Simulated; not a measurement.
The parent structure is a 9-atom supercell of SnS₂ in the CdI2 type structure (space group P-3m1, No. 164; a = 3.669 Å, c = 5.806 Å; layered, stacked along the Cartesian z axis) at its relaxed geometry.

All numbers come from PBE-D3(BJ) (plane waves to 420 eV, PAW, no SOC).

Before the change:

```
Item        Value
--------  -------
Pressure  0.0 GPa
```

Modification: one S atom is added in an open site, starting 2.55 Å from the nearest host atom, atoms relaxed at fixed cell, starting from a slightly rattled geometry.

Problem. Estimate the effect on the final site of the added atom and pressure.

Solution. The final site of the added atom is 1 S at 2.00 Å and 1 Sn at 2.43 Å (bent); the pressure goes from zero to 7.7 GPa.

The cell is small, so the values are those of an ordered compound at a high defect concentration; dilute-limit values will differ. Seeded moments were not kept for S interstitial (started 2.55 Å from the nearest host atom). The defect cell is spin-polarised and ends with 0.0 μB.

The program is a quantum-chemistry and plane-wave code.
